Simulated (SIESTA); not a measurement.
**Short convergence ladders for a (001) slab of In (cut from a parent of space group no. 139; 4 atoms in the cell)**

```yaml
crystal:
  lattice:
    - [3.25975, 0.00000, 0.00000]
    - [0.00000, 3.25975, 0.00000]
    - [0.00000, 0.00000, 21.44731]
  atoms:
    - { symbol: In, position: [0.00000, 0.00000, 0.44213] }
    - { symbol: In, position: [0.50000, 0.50000, 0.32638] }
    - { symbol: In, position: [0.00000, 0.00000, 0.67362] }
    - { symbol: In, position: [0.50000, 0.50000, 0.55787] }
```

Base method: GGA PBE, numerical atomic orbitals TZP, PseudoDojo PBE standard norm-conserving potentials (rewritten from UPF to PSML) in SIESTA.

Base settings: XC.functional = GGA; XC.authors = PBE; potentials = PseudoDojo PBE standard; PAO.BasisSize = TZP; PAO.EnergyShift = 0.005 Ry; MeshCutoff = 400 Ry; kgrid.MonkhorstPack = 5 5 1; OccupationFunction = FD; ElectronicTemperature = 100 meV; MaxSCFIterations = 150.

**The vacuum**

The mesh stays at the base's, so the ladder's end is converged at best in this setting alone.

Only quantities that move along the ladder and can be compared are tabulated; forces are left out, as grid noise moves with the cell.

```csv
vacuum between outermost atoms (Å),free energy less the last step's (meV/atom)
3.0,-119.21
5.0,-52.46
7.0,-6.15
14.0,-0.04
30.0,0.00
```

Smallest vacuum between outermost atoms (Å) that holds the free energy within 5 meV/atom of the last step, with all finer ones: 14.0; the step before is off by 6.1 meV/atom.

**The k-point mesh**

Only quantities that move along the ladder and can be compared are tabulated.

| kgrid.MonkhorstPack | free energy less the last step's (meV/atom) | largest difference of a force vector from the last step's (eV/Å) |
|---|---|---|
| 2 2 1 | 91.54 | 0.896 |
| 4 4 1 | 45.20 | 0.262 |
| 5 5 1 | -49.49 | 0.081 |
| 26 26 1 | 0.00 | 0.000 |

Coarsest kgrid.MonkhorstPack that holds the free energy within 5 meV/atom: not settled: the last two steps still differ by 49 meV/atom, over half the tolerance, so the ladder does not show it.

Coarsest kgrid.MonkhorstPack that holds the forces within 0.02 eV/Å: not settled: the last two steps still differ by 0.081 eV/Å, over half the tolerance, so the ladder does not show it.

**The cutoff of the real-space grid**

The mesh stays at the base's, so the ladder's end is converged at best in this setting alone.

Only quantities that move along the ladder and can be compared are tabulated.

```tsv
MeshCutoff	free energy less the last step's (meV/atom)
200 Ry (221 Ry used)	-5.97
280 Ry (280 Ry used)	-2.40
400 Ry (416 Ry used)	-0.95
800 Ry (886 Ry used)	0.00
```

Coarsest MeshCutoff that holds the free energy within 5 meV/atom of the last step, with all finer ones: 280 Ry (280 Ry used); the step before is off by 6.0 meV/atom.

On the base run: the starting cell has typed, rounded lattice constants, without a prior relaxation at this level. The slab is cut from that crystal, and its faces are unrelaxed. Its lattice was rescaled by up to half a per cent. Values carry the incompleteness of an atom-centred basis. Without a gap this mesh is coarse (it stands for a supercell whose shortest in-plane vector is 16 Å).
